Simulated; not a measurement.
A structure of Au-slab on cBN(111), H below, bare-slab (a run towards one local minimum of the spacing) (the planes next to the gap being B below and Au above; layers strained to one cell) off equilibrium:

```yaml
crystal:
  lattice:
    - [5.09345, 0.00000, 0.00000]
    - [-2.54673, 4.41106, 0.00000]
    - [0.00000, 0.00000, 33.13000]
  atoms:
    - { symbol: N, position: [0.16667, 0.33333, 0.30335] }
    - { symbol: N, position: [0.16667, 0.83333, 0.30335] }
    - { symbol: N, position: [0.66667, 0.33333, 0.30335] }
    - { symbol: N, position: [0.66667, 0.83333, 0.30335] }
    - { symbol: B, position: [0.33333, 0.16667, 0.31933] }
    - { symbol: B, position: [0.33333, 0.66667, 0.31933] }
    - { symbol: B, position: [0.83333, 0.16667, 0.31933] }
    - { symbol: B, position: [0.83333, 0.66667, 0.31933] }
    - { symbol: N, position: [0.33333, 0.16667, 0.36672] }
    - { symbol: N, position: [0.33333, 0.66667, 0.36672] }
    - { symbol: N, position: [0.83333, 0.16667, 0.36672] }
    - { symbol: N, position: [0.83333, 0.66667, 0.36672] }
    - { symbol: B, position: [0.00000, 0.00000, 0.38270] }
    - { symbol: B, position: [0.00000, 0.50000, 0.38270] }
    - { symbol: B, position: [0.50000, 0.00000, 0.38270] }
    - { symbol: B, position: [0.50000, 0.50000, 0.38270] }
    - { symbol: N, position: [0.00000, 0.00000, 0.43009] }
    - { symbol: N, position: [0.00000, 0.50000, 0.43009] }
    - { symbol: N, position: [0.50000, 0.00000, 0.43009] }
    - { symbol: N, position: [0.50000, 0.50000, 0.43009] }
    - { symbol: B, position: [0.16667, 0.33333, 0.44607] }
    - { symbol: B, position: [0.16667, 0.83333, 0.44607] }
    - { symbol: B, position: [0.66667, 0.33333, 0.44607] }
    - { symbol: B, position: [0.66667, 0.83333, 0.44607] }
    - { symbol: H, position: [0.16667, 0.33333, 0.27166] }
    - { symbol: H, position: [0.16667, 0.83333, 0.27166] }
    - { symbol: H, position: [0.66667, 0.33333, 0.27166] }
    - { symbol: H, position: [0.66667, 0.83333, 0.27166] }
    - { symbol: Au, position: [0.33333, 0.00000, 0.51399] }
    - { symbol: Au, position: [0.66667, 0.66667, 0.51399] }
    - { symbol: Au, position: [0.00000, 0.33333, 0.51399] }
    - { symbol: Au, position: [0.00000, 0.66667, 0.58544] }
    - { symbol: Au, position: [0.33333, 0.33333, 0.58544] }
    - { symbol: Au, position: [0.66667, 0.00000, 0.58544] }
    - { symbol: Au, position: [0.00000, 0.00000, 0.65689] }
    - { symbol: Au, position: [0.33333, 0.66667, 0.65689] }
    - { symbol: Au, position: [0.66667, 0.33333, 0.65689] }
    - { symbol: Au, position: [0.33333, 0.00000, 0.72834] }
    - { symbol: Au, position: [0.66667, 0.66667, 0.72834] }
    - { symbol: Au, position: [0.00000, 0.33333, 0.72834] }
```

Calculation: PBE+D3(BJ) (plane waves to 420 eV, PAW). Spin–orbit coupling is left out. Its k-point mesh 8×8×1, Fermi–Dirac width 0.05 eV. A dipole correction is on.

Q: What forces act on the atoms (eV/Å, in the order given)?

A: 
```csv
atom,Fx,Fy,Fz
N1,0.002,0.000,0.463
N2,0.000,-0.002,0.463
N3,0.000,0.000,0.457
N4,-0.001,0.001,0.463
B5,0.012,-0.003,0.013
B6,0.000,0.000,0.010
B7,-0.003,0.012,0.013
B8,-0.009,-0.009,0.013
N9,0.017,-0.009,-0.785
N10,0.000,0.000,-0.722
N11,0.000,0.019,-0.785
N12,-0.016,-0.010,-0.785
B13,0.000,0.000,0.669
B14,-0.044,0.094,0.523
B15,0.103,-0.009,0.523
B16,-0.060,-0.085,0.523
N17,0.000,0.000,-0.033
N18,-0.122,0.247,-0.163
N19,0.275,-0.018,-0.163
N20,-0.153,-0.229,-0.163
B21,-0.634,-0.231,0.532
B22,0.117,0.665,0.532
B23,0.000,0.000,0.223
B24,0.517,-0.434,0.532
H25,0.001,0.000,0.152
H26,-0.001,-0.001,0.152
H27,0.000,0.000,0.153
H28,0.000,0.001,0.152
Au29,-0.340,-0.385,-1.037
Au30,-0.164,0.487,-1.037
Au31,0.504,-0.102,-1.037
Au32,-0.033,-0.089,0.231
Au33,0.093,0.016,0.231
Au34,-0.061,0.073,0.231
Au35,0.000,0.000,-0.190
Au36,0.000,0.000,-0.183
Au37,0.000,0.000,-0.150
Au38,-0.021,-0.033,-0.006
Au39,-0.018,0.035,-0.006
Au40,0.039,-0.001,-0.006
```
